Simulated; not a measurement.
**CdSiP2, pressure series**

Start from CdSiP₂ in the chalcopyrite structure (space group I-42d, No. 122; a = 5.644 Å, c = 10.500 Å).

Cell and atoms are relaxed at each pressure.

Level of theory: Kohn–Sham DFT with the PBEsol functional, run with PAW and 420 eV plane waves, spin-orbit coupling left out.

```
pressure (GPa)  band gap (eV)
--------------  -------------
-2                       1.30
-1                       1.27
0                        1.24
1.8                      1.19
4.2                      1.12
9                           ?
18                       0.72
```

**Question.** Fit E_g = E₀ + αP + βP² to the rows shown and predict the withheld row.

**Answer.** Least squares on the printed values gives E₀ = 1.24 eV, α = -28.9 meV/GPa, β = -0.0027 meV/GPa² (largest residual 0.00 eV); this predicts 0.98 eV, and the run gives 0.99 eV, in agreement.

Load acts through the strain it causes; cell and atoms are relaxed under it. No phonon test of stability was made. Competing high-pressure phases were not computed.
